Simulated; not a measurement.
AlN under load (space group P6_3mc), r2SCAN with spin-orbit coupling, rigid bands run with an electronic-structure code. Condition of this run: hydrostatic pressure of -4.5 GPa (compression positive) (the target of the relaxation). Band gap 4.62 eV, N_c = 4.29e18 cm⁻³ and N_v = 5.84e19 cm⁻³ at 300 K, conductivity masses along y (a = (3.14, 0.00, 0.00) Å; b = (-1.57, 2.72, 0.00) Å; c = (0.00, 0.00, 5.03) Å) of 0.309 mₑ (electrons) and 3.66 mₑ (holes). Take k_BT = 0.02585 eV.

What thermal injection velocity √(2k_BT/πm) limits a ballistic channel along the direction named?

9.68e6 cm/s for electrons and 2.81e6 cm/s for holes, a ratio of √(m_h/m_e) = 3.44, for dilute carriers.

A film of it is 3 nm thick, with its normal along the direction named. Estimate the confinement energies in an infinite well.

ħ²π²/(2m t²) = 0.376 eV·nm²/(m/mₑ × t²) gives 135 meV for electrons and 11.4 meV for holes, so the gap would widen to about 4.77 eV. Finite barriers and nonparabolic bands lower this, and with several valleys or bands the heaviest mass along the normal sets the lowest level, not this average.

Find the intrinsic carrier density and the intrinsic Fermi level.

n_i = √(N_c N_v) exp(−E_g/2k_BT) = 1.58e19 × exp(−89.35) = 2.5e-20 cm⁻³. The level lies (k_BT/2) ln(N_v/N_c) = 34 meV from mid-gap (positive towards the conduction band). Each 0.1 eV added to the gap lowers n_i by a factor of 6.9.

Rigid bands with the computed gap; masses take one relaxation time for all states. Geometry: cell and atoms relaxed with PBEsol.
